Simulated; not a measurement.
Most stable of the computed structures of the (111)A surface of 3C silicon carbide (Si plane on top) against the chemical potentials. Δμ(H) counts from half an H2 molecule at 0 K; Δμ(Si) runs from -0.41 eV (C-rich) to 0 (Si-rich), a span set by the bulk's formation energy. Candidates: (√3x√3)R30° C adatom at T4; 2x2 C adatom at H3; 2x2 C adatom at T1; C trimer, 2x2; (√3x√3)R30° C adatom at H3; CH3 on every top atom; (√3x√3)R30° Si adatom at T4; H on every top atom; 2x2 cell from a buckled start; (√3x√3)R30° Si adatom at H3; 2x2 Si vacancy; ideal Si-terminated 1x1; 2x2 C adatom at T4; Si trimer, 2x2; 2x2 Si adatom at T4; 2x2 Si adatom at T1; 2x2 Si adatom at H3; full Si adlayer on top sites. Reservoirs: Si: silicon, C: graphite. These are constructed structures in small cells; real faces may alloy, dewet or reconstruct in larger ones, and not all known structures of the face are among them. Slabs of about 10 Å, Fermi-Dirac smearing of 0.025 eV. Bottom of the slabs: H caps. Relaxed from the named starts with such symmetry as they have, on meshes of like density; energies extrapolated to zero smearing; the (√3x√3)R30° adatom cells, the ideal 1x1 and the buckled 2x2 were run spin-polarised, with a magnetic order that fits the cell; no spin-orbit coupling, no U.

The numbers are results of PBE (plane waves to 420 eV, PAW), not measurements.

| Δμ(H) (eV) | Δμ(Si) = -0.41 eV | Δμ(Si) = -0.30 eV | Δμ(Si) = -0.20 eV | Δμ(Si) = -0.10 eV | Δμ(Si) = 0.00 eV |
|---|---|---|---|---|---|
| -2.0 | (√3x√3)R30° Si adatom at T4 | (√3x√3)R30° Si adatom at T4 | (√3x√3)R30° Si adatom at T4 | (√3x√3)R30° Si adatom at T4 | (√3x√3)R30° Si adatom at T4 |
| -1.5 | (√3x√3)R30° Si adatom at T4 | (√3x√3)R30° Si adatom at T4 | (√3x√3)R30° Si adatom at T4 | (√3x√3)R30° Si adatom at T4 | (√3x√3)R30° Si adatom at T4 |
| -1.0 | H on every top atom | H on every top atom | H on every top atom | H on every top atom | H on every top atom |
| -0.5 | H on every top atom | H on every top atom | H on every top atom | H on every top atom | H on every top atom |
| 0.0 | CH3 on every top atom | CH3 on every top atom | H on every top atom | H on every top atom | H on every top atom |
